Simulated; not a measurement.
A geometry from early in the relaxation of the (210) surface of germanium in its 1x1 cell, relaxed from an ideal cut (the real face may reconstruct), outermost plane spacing 0.64 Å in the ideal cut, from a spin-polarised start.

```xyz
18
Lattice="5.7600 0.0000 0.0000 -2.8800 6.4399 0.0000 0.0000 0.0000 27.0000" Properties=species:S:1:pos:R:3 pbc="T T T"
Ge     4.3200     1.9320     8.0261
Ge     0.0000     3.8639     8.6701
Ge    -1.4400     5.7959     9.3141
Ge     2.8800     1.2880     9.9581
Ge     1.4400     3.2199    10.6021
Ge     2.8800     5.1519    11.2460
Ge     4.3200     0.6440    11.8900
Ge     0.0000     2.5760    12.5340
Ge    -1.4400     4.5079    13.1780
Ge     2.8800     0.0000    13.8220
Ge     1.4400     1.9320    14.4660
Ge     2.8800     3.8639    15.1100
Ge     1.4400     5.7959    15.7540
Ge     0.0000     1.2880    16.3979
Ge    -1.4400     3.2199    17.0419
Ge     0.0000     5.1519    17.6859
Ge     1.4400     0.6440    18.3299
Ge     2.8800     2.5760    18.9739
```

Set-up: 18 atoms, 10.9 Å thick at the start; mesh 5x4x1; 0.025 eV smearing; dipole correction on; one frame; start symmetry kept, larger cells not searched; spin-polarised from one start with parallel moments (other orders not tried), no spin-orbit, no U.

**Question.** Which of the free atoms feel forces over three tenths of the largest in PBE run with an electronic-structure code, and what are they?

**Answer.** 

| atom | Fx (eV/Å) | Fy | Fz |
|---|---|---|---|
| Ge1 | 0.21 | -0.29 | -0.43 |
| Ge18 | -0.21 | 0.29 | 0.43 |
| Ge2 | -0.28 | -0.14 | 0.40 |
| Ge17 | 0.28 | 0.14 | -0.40 |
| Ge3 | -0.22 | 0.23 | -0.16 |
| Ge16 | 0.22 | -0.23 | 0.16 |
| Ge4 | 0.15 | 0.20 | 0.02 |
| Ge15 | -0.15 | -0.20 | -0.02 |
| Ge5 | 0.16 | 0.16 | -0.09 |
| Ge14 | -0.16 | -0.16 | 0.09 |
| Ge8 | -0.21 | 0.04 | 0.01 |
| Ge11 | 0.21 | -0.04 | -0.01 |
